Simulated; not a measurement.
Consider MgTe in the wurtzite structure (space group P6_3mc, No. 186; a = 4.561 Å, c = 7.413 Å). Axes: x lies along a and z along c of the hexagonal cell.

Structures relaxed with PBEsol, no SOC.

Base:

Simulated powder pattern, Cu Kα1, λ = 1.54056 Å (kinematic, ideal powder, no thermal factors, no anomalous dispersion; the 10 strongest lines at most, above 2 %, up to 2θ = 90°):

```json
[
 {"2θ (°)": "22.49", "I/Imax (%)": "45", "hkl": "(100)"},
 {"2θ (°)": "23.99", "I/Imax (%)": "37", "hkl": "(002)"},
 {"2θ (°)": "25.53", "I/Imax (%)": "100", "hkl": "(101)"},
 {"2θ (°)": "33.12", "I/Imax (%)": "24", "hkl": "(102)"},
 {"2θ (°)": "39.48", "I/Imax (%)": "41", "hkl": "(110)"},
 {"2θ (°)": "43.15", "I/Imax (%)": "43", "hkl": "(103)"},
 {"2θ (°)": "46.73", "I/Imax (%)": "36", "hkl": "(112)"},
 {"2θ (°)": "47.61", "I/Imax (%)": "18", "hkl": "(201)"},
 {"2θ (°)": "59.91", "I/Imax (%)": "16", "hkl": "(203)"},
 {"2θ (°)": "74.14", "I/Imax (%)": "17", "hkl": "(213)"}
]
```

One thing is altered: compressive biaxial strain of 3.55 % in the plane normal to [001], as in epitaxy on a mismatched substrate; the out-of-plane cell vector and the atoms relax.

Task: Where do the lines fall after the change?

Result: 
Simulated powder pattern, Cu Kα1, λ = 1.54056 Å (kinematic, ideal powder, no thermal factors, no anomalous dispersion; the 10 strongest lines at most, above 2 %, up to 2θ = 90°):

```tsv
2θ (°)	d (Å)	I/Imax (%)	hkl
23.24	3.825	38	(002)
23.33	3.810	42	(100)
26.11	3.410	100	(101)
33.16	2.699	23	(102)
41.00	2.200	38	(110)
42.63	2.119	48	(103)
47.65	1.907	32	(112)
49.26	1.848	17	(201)
60.63	1.526	17	(203)
75.81	1.254	17	(213)
```

The indices refer to the base's conventional cell; one index is shown for lines that coincide.

No phonon test of stability was made.
